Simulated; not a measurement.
**Effective masses and thermopower of C (R-3m)**

Data:

```
C
1.0
   -0.05454     1.79668     1.79668
    1.79668    -0.05454     1.79668
    1.79668     1.79668    -0.05454
C
2
Direct
  0.99977   0.99977   0.99977
  0.25023   0.25023   0.25023
```

Method: PBE, rigid bands (plane waves, PAW, scalar-relativistic). Condition of this run: biaxial stress in (111) of -44 GPa (compression positive) (the target of the relaxation). How the cell was made: cell and atoms relaxed with PBEsol, then loaded as said.

```json
{
 "band_gap": "3.91 eV",
 "electron conductivity mass (300 K, dilute)": "0.42 mₑ",
 "hole conductivity mass (300 K, dilute)": "0.48 mₑ",
 "effective density of states N_c (300 K)": "7.0e19 cm⁻³",
 "effective density of states N_v (300 K)": "3.6e19 cm⁻³",
 "density_of_states_mass_electrons": "1.98 mₑ",
 "density_of_states_mass_holes": "1.28 mₑ",
 "Seebeck coefficient, n-type 1e19 cm⁻³, 300 K": "-384 μV/K",
 "best n-type power factor at 300 K for τ = 10 fs (best axis; densities from 1e16 to 1e21 cm⁻³ tried, whether or not they can be reached)": "29 μW/(cm·K²) at 3e20 cm⁻³",
 "Seebeck coefficient, p-type 1e19 cm⁻³, 300 K": "338 μV/K",
 "best p-type power factor at 300 K for τ = 10 fs (best axis; densities from 1e16 to 1e21 cm⁻³ tried, whether or not they can be reached)": "14.2 μW/(cm·K²) at 1e20 cm⁻³"
}
```

Rigid bands; masses and Seebeck coefficients take one relaxation time τ for all states and one kind of carrier; polarons and phonon drag are left out. Spin-orbit coupling is left out. Geometry: cell and atoms relaxed with PBEsol.
